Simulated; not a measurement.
Start of a relaxation of ZnO-ML on TiS2 (TiS2 octahedral (1T); facing O atop S, held by symmetry; ZnO-ML a predicted or substrate-bound sheet, here free; layers strained to one cell):

```
CELL_PARAMETERS angstrom
      3.37198     0.00000     0.00000
     -1.68599     2.92022     0.00000
      0.00000     0.00000    24.21000
ATOMIC_POSITIONS crystal
  S  0.66667 0.33333 0.37175
  Ti 0.00000 0.00000 0.43081
  S  0.33333 0.66667 0.48988
  Zn 0.00000 0.00000 0.62825
  O  0.33333 0.66667 0.62825
```

Method: PBE+D3(BJ) (plane waves to 420 eV, PAW). No spin–orbit coupling; the runs are not spin-polarised. Its k-point mesh 15×15×1, Fermi–Dirac width 0.05 eV. A dipole correction is on.

Held fixed: the whole cell; free forces relaxed under 0.012 eV/Å.

What does it relax into, and how much energy is released?

The energy falls by 0.007 eV, and the end has space group P3m1, which the start had and the run cannot lower; the largest move of an atom within the cell is 0.131 Å (Zn4).

```
CELL_PARAMETERS angstrom
      3.37198     0.00000     0.00000
     -1.68599     2.92022     0.00000
      0.00000     0.00000    24.21000
ATOMIC_POSITIONS crystal
  S  0.66667 0.33333 0.37485
  Ti 0.00000 0.00000 0.43391
  S  0.33333 0.66667 0.49289
  Zn 0.00000 0.00000 0.62285
  O  0.33333 0.66667 0.62445
```
